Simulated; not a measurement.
Base system: ScAl₃ in the Cu3Au type structure (space group Pm-3m, No. 221; a = 4.1067 Å; relaxed with 0.1 eV smearing). Axes: x, y, z lie along the cube axes.

Method: PBE, scalar-relativistic without spin-orbit coupling.

Strains are applied to the cell and any free atomic positions relax.

One change was made to it. Results:

| quantity | base | after |
|---|---|---|
| pressure (mean of the normal stresses, compression positive) | 0.0 GPa | 1.1 GPa |
| energy relative to the base (free energy F) | 0 meV/atom | +1.4 meV/atom |

Question: Which change produced these results?
A. uniaxial strain ε_zz = −2.40 %
B. uniaxial strain ε_zz = −1.80 %
C. uniaxial strain ε_zz = −1.20 %

Answer: C, uniaxial strain ε_zz = −1.20 %. For comparison, the energy relative to the base in the other runs: uniaxial strain ε_zz = −1.80 % gives +3.2 meV/atom; uniaxial strain ε_zz = −2.40 % gives +5.8 meV/atom.

No phonon test of stability was made. All final runs are without spin polarisation.
